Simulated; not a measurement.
**Sensitivity of a calculation on a (101) slab of SiMo3 (cut from a parent of space group no. 223; 16 atoms in the cell) to its settings**

```yaml
crystal:
  lattice:
    - [4.84080, 0.00000, 0.00000]
    - [0.00000, 6.84593, 0.00000]
    - [0.00000, 0.00000, 16.05070]
  atoms:
    - { symbol: Si, position: [0.50000, 0.36799, 0.41922] }
    - { symbol: Si, position: [0.00000, 0.86799, 0.41922] }
    - { symbol: Si, position: [0.50000, 0.86799, 0.63463] }
    - { symbol: Si, position: [0.00000, 0.36799, 0.63463] }
    - { symbol: Mo, position: [0.50000, 0.99299, 0.47307] }
    - { symbol: Mo, position: [0.50000, 0.74299, 0.36537] }
    - { symbol: Mo, position: [0.00000, 0.49299, 0.36537] }
    - { symbol: Mo, position: [0.00000, 0.24299, 0.47307] }
    - { symbol: Mo, position: [0.25000, 0.11799, 0.31151] }
    - { symbol: Mo, position: [0.75000, 0.11799, 0.31151] }
    - { symbol: Mo, position: [0.50000, 0.49299, 0.68849] }
    - { symbol: Mo, position: [0.50000, 0.24299, 0.58078] }
    - { symbol: Mo, position: [0.00000, 0.99299, 0.58078] }
    - { symbol: Mo, position: [0.00000, 0.74299, 0.68849] }
    - { symbol: Mo, position: [0.25000, 0.61799, 0.52692] }
    - { symbol: Mo, position: [0.75000, 0.61799, 0.52692] }
```

Base run A: PBE, PAW files, self-consistent single point.

Its settings: basis.ecutwfc = 420 eV; kpoints.mp_grid.grid = 3 3 1; hamiltonian.xc = pbe; hamiltonian.pseudopotentials = {kind: paw} (the program's default PAW files); scf.occupations.method = cold; scf.occupations.width = 0.2 eV.

The starting cell comes from a database of computed structures (which also holds hypothetical and non-ambient phases and stackings), without a prior relaxation at this level. The slab is cut from that crystal, and its faces are unrelaxed. Its lattice was rescaled in the plane by a random factor within 2.5 % of one. Spin polarisation is off. The two faces of this cut differ, and no dipole correction was used. In the base run, forces exceed 1 eV/Å. Without a gap this mesh is coarse (it stands for a supercell whose shortest in-plane vector is 15 Å).

ΔF is the free energy per atom less that of run A. A dash stands where there is no value to compare (another energy zero or no entropy term, no result, no spin, no clean gap, or a mesh too coarse for one). Absolute energies have different zeros for different potentials, functionals, Hubbard and dispersion terms and are not compared across them.

Runs:
- B: scf.convergence.dr2_threshold: default (1e-07 eV) → 1e-06 eV
- C: kpoints.mp_grid.grid: 3 3 1 → 1 1 1; kpoints.mp_grid.shift: default → 0.5 0.5 0
- D: vacuum of 12 angstrom (first run: 10 Å)
- E: hamiltonian.xc: pbe → lda; hamiltonian.pseudopotentials: {kind: paw} (the program's default PAW files) → {kind: paw_fr}; magnetization.noncollinear: default → true; magnetization.spin_orbit: default → true [LDA (PW92) with spin-orbit coupling]
- F: scf.eigensolver.kind: default (the program chose band_cg) → davidson
- G: scf.mixing.algorithm: default (the program chose MSR1) → broyden; scf.mixing.beta: default → 0.2
- H: scf.mixing.preconditioner: default (the program chose LDOS) → local_kerker

```csv
run,ΔF (meV/atom),largest force (eV/Å),k-points
A,0.00,2.023,4
B,0.00,2.023,4
C,664.5,3.637,1
D,0.33,2.021,4
E,–,2.589,4
F,0.00,2.023,4
G,0.00,2.023,4
H,0.00,2.023,4
```

Run H against A: The free energy stays essentially unchanged (within 1 meV/atom) and the largest force stays at 2.023 eV/Å.

Run E against A: The largest force goes from 2.023 to 2.589 eV/Å.

Run C against A: The free energy rises by 664 meV/atom and the largest force goes from 2.023 to 3.637 eV/Å.

Keys are those of the program.
